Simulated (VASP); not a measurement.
**KF: band gap against strain**

KF (rock salt, Fm-3m, 19.909 Å³/atom and stress up to 0.02 GPa in the relaxed cell, cube axes along x, y and z) under an engineering shear γ in the xy plane. PBE in VASP (plane waves, PAW), 600 eV, 10×10×10 Γ-centred mesh, Gaussian smearing 0.05 eV; ions are relaxed, or left where forces stay under 0.02 eV/Å, within the symmetry of each cell. Gaps are the smallest on the run's k-mesh, which can miss an edge that lies off it, without spin-orbit coupling; in all rows the valence edge lies at Γ and the conduction edge at Γ.

Here s stands for strain and Eg for gap.

| strain (%) | gap (eV) |
|---|---|
| 0.00 | 5.948 |
| 0.50 | 5.946 |
| 1.00 | 5.943 |
| 1.50 | 5.940 |
| 3.00 | ? |

Taking a straight line for Eg over the 4 complete rows: Means: s 0.75000, Eg 5.9443. About the means, the sum of products is -0.0067500 and the sum of squares of s is 1.2500; the slope is their ratio. Least squares gives Eg = 5.9483 - 0.00540·s. Residuals (row less fit): -0.0003, 0.0004, 0.0001, -0.0002; standard error 0.0004 (degrees of freedom: 2). Over these rows the gap moves by -0.54 ± 0.03 eV per unit strain.

Q: What does the fit predict for Eg at s = 3.00, and how far is the calculated value from it?

A: Eg = 5.9483 - 0.00540 × 3.0 = 5.9321 eV. The calculation gives 5.931 eV, 0.0011 eV below the prediction (6.5 % of the range of Eg in the table, this row included). The row lies outside the fitted rows, so this is an extrapolation. The scatter of the fitted rows lies at the last printed digit, and so does this difference: rounding of the gaps can account for it, and it is no sure sign of a curve.

Rows are the converged runs of the series near zero and its far end, less any whose ions stayed unrelaxed beside relaxed ones; series whose fitted rows scatter by over a few per cent of the range, as at a crossing or softening among them, aren't shown in this form. Most that stay on the fit to the last digits aren't either.
